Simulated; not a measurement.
Start from SiS$_{2}$ in the 2H-MoS2 type structure (space group P6_3/mmc, No. 194; a = 3.179 Å, c = 11.315 Å).

Computed with PBEsol-D3(BJ), PAW, 420 eV (no spin-orbit coupling).

For the base:

- Space group = P6_3/mmc (No. 194)
- C/a ratio = 3.559
- Lattice parameter a = 3.179 Å

One thing is altered: Pb takes the place of Si on all its sites; the structure is relaxed again with its space group held.

Problem. How does this affect the c/a ratio and lattice parameter a?

Solution. The c/a ratio shrinks by 0.715, from 3.559 to 2.844; the lattice parameter a goes up by 0.569 Å (3.179 Å → 3.748 Å).

Both structures are hypothetical phases (real SiS$_{2}$ consists of chains of edge-sharing tetrahedra): they were relaxed in the symmetry of their start and not tested for stability.
